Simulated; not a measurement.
Input:

End structure of Br on the 1x1 (110) surface of bcc Ta, one in a 1x1 cell, started at the site 'hollow Ta-Ta-Ta':

```yaml
crystal:
  lattice:
    - [2.87436, 0.00000, 0.00000]
    - [-0.95812, 2.70998, 0.00000]
    - [0.00000, 0.00000, 26.50000]
  atoms:
    - { symbol: Ta, position: [0.50000, 0.50000, 0.37115] }
    - { symbol: Ta, position: [0.00000, 0.00000, 0.45545] }
    - { symbol: Ta, position: [0.50046, 0.49954, 0.54345] }
    - { symbol: Ta, position: [0.01014, 0.98986, 0.63221] }
    - { symbol: Br, position: [0.36890, 0.63110, 0.70744] }
```

Set-up: 5 atoms, 6.8 Å thick at the start under the adsorbate (thin: gaps and levels are the slab's own); mesh 10x10x1; 0.1 eV smearing; dipole correction on; 2 atoms held, the rest relaxed; held to the start's symmetry, so lower structures may exist; no spin, no spin-orbit, no U, no dispersion correction. At the end it is bonded to 3 Ta. In PBE it is, or lies within 0.03 eV of, the lowest of the starts that converged.

A negative adsorption energy means that the adsorbate is more stable on the surface than in its reference.

Question: Predict the change of the work function from PBE.

Answer: -1.39 eV

Question: Predict the work function of the top face from PBE.

Answer: 3.38 eV

Question: Estimate the adsorption energy against ½ Br2(g) that PBE returns for this input.

Answer: -1.27 eV

Question: What change of the step from the bottom to the top vacuum level, against the clean slab does PBE give?

Answer: -1.35 eV
